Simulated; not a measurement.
Structure of molten Hf18O35 (periodic cell): The frame is taken from the liquid, at a set temperature of 3300 K (mean kinetic temperature of the stretch 3305 K), run with the CHGNet potential and a short-range wall. O atoms were pushed apart under 1.9 Å during the dynamics, to hinder bonds among them. The volume is set by the preparation, not predicted. It is a model cell: composition and starting density were chosen by hand, and all elements were melted together. Formal charges leave 2 electrons over. The stretch lasted under a few ps.

```xyz
53
Lattice="8.8189 0.0000 0.0000 0.0000 8.8189 0.0000 0.0000 0.0000 8.8189" Properties=species:S:1:pos:R:3 pbc="T T T"
Hf     8.4861     2.5346     2.2263
Hf     1.4472     7.3237     3.0221
Hf     3.4921     3.6052     5.5613
Hf     7.1440     6.2150     7.5971
Hf     8.5044     2.8560     7.7175
Hf     2.6568     1.5279     0.1802
Hf     3.5533     4.9507     2.2178
Hf     7.9159     0.0480     0.1203
Hf     5.7002     1.6074     6.6424
Hf     4.1945     6.8918     5.2208
Hf     0.0548     5.1525     5.4399
Hf     6.6607     5.3331     3.5818
Hf     5.7294     0.4957     3.3695
Hf     3.1132     1.9324     3.2952
Hf     5.5314     3.4833     0.5568
Hf     0.7592     0.5617     5.1778
Hf     4.1898     7.7741     8.3599
Hf     1.7041     5.9368     8.2755
O      6.1227     8.1233     0.0329
O      4.7379     2.4290     4.4329
O      4.8195     3.7199     7.3001
O      7.0066     5.3665     5.7892
O      5.0474     0.1376     5.1223
O      3.5821     3.5134     0.7612
O      8.0753     3.1737     5.7560
O      8.5796     8.7558     6.8728
O      1.5748     5.5928     1.6531
O      2.3913     7.5915     7.6511
O      8.7030     6.8878     0.0030
O      0.3293     1.8110     0.4075
O      4.0778     5.8268     8.7037
O      5.4985     4.6802     2.1363
O      7.4082     3.6968     0.7829
O      2.5824     3.9485     3.8476
O      6.0885     5.0735     8.5036
O      4.2965     1.3514     1.9386
O      1.7231     2.5457     2.0019
O      1.8737     2.0743     5.0997
O      3.4889     7.0756     3.1944
O      2.6800     5.5010     6.3138
O      2.4136     8.3453     4.9046
O      7.2444     0.8692     1.9565
O      2.0638     2.4897     7.5238
O      8.1510     1.0772     3.8748
O      6.8292     1.4123     8.0849
O      5.3296     7.2986     6.8745
O      4.0435     1.2884     7.5859
O      8.2672     4.2211     3.6195
O      4.6997     4.9251     4.5117
O      0.0223     6.7766     4.1733
O      5.9782     7.1253     3.6877
O      0.0048     4.8927     7.6372
O      2.2567     8.7888     1.5297
```

Computed with PBE, scalar-relativistic without spin-orbit coupling (plane waves to 420 eV, PAW). Sampling: the zone centre alone; Fermi-Dirac width 0.1 eV; no spin polarisation.

Task: What static pressure (without the ions' kinetic part) does the frame have on this sampling and cutoff?

Result: 9.22 GPa

Task: Predict the force on each atom.

Result: 
```tsv
atom	Fx	Fy	Fz
Hf1	0.60	-0.24	2.01
Hf2	4.15	0.91	-3.27
Hf3	-0.61	1.51	4.66
Hf4	-1.55	3.03	1.18
Hf5	1.26	1.90	-1.50
Hf6	-1.69	1.73	3.85
Hf7	-3.74	1.89	1.07
Hf8	2.45	-2.77	1.68
Hf9	-3.53	1.10	-4.49
Hf10	-1.23	0.46	-1.75
Hf11	2.69	-3.04	-0.97
Hf12	-2.33	0.78	1.60
Hf13	2.51	-1.02	-2.03
Hf14	-5.41	-0.23	0.80
Hf15	-1.21	-1.81	-3.63
Hf16	-2.49	-0.35	2.58
Hf17	1.24	-1.78	2.35
Hf18	1.22	-0.43	1.79
O19	1.14	-1.31	1.48
O20	1.13	-0.89	0.44
O21	0.90	-4.09	-2.83
O22	-0.52	1.36	-1.62
O23	0.12	0.30	1.62
O24	-1.78	-0.40	1.47
O25	0.41	-1.77	2.59
O26	-0.26	1.03	0.00
O27	1.25	1.33	-0.34
O28	-1.03	2.18	-0.46
O29	-0.35	1.76	0.67
O30	0.05	-2.93	-0.15
O31	-3.98	2.32	2.65
O32	0.77	0.06	0.17
O33	5.33	-2.93	1.69
O34	0.23	1.21	-2.51
O35	1.73	1.89	-0.49
O36	3.79	-1.38	-0.87
O37	-0.49	-0.09	0.87
O38	1.86	1.17	-0.45
O39	-0.38	-2.44	-0.72
O40	-1.05	-0.95	-1.18
O41	-0.32	-1.71	-1.01
O42	-1.05	0.24	-2.58
O43	-3.97	3.00	-2.08
O44	0.45	0.44	1.48
O45	0.40	4.30	0.30
O46	0.01	-1.26	-2.36
O47	2.16	-2.91	0.57
O48	1.05	-0.54	-1.48
O49	0.93	2.35	0.41
O50	-1.12	-0.85	1.01
O51	0.19	2.47	-0.38
O52	1.26	-1.33	-1.66
O53	-1.18	-1.25	-0.18
```
(forces in eV/Å)
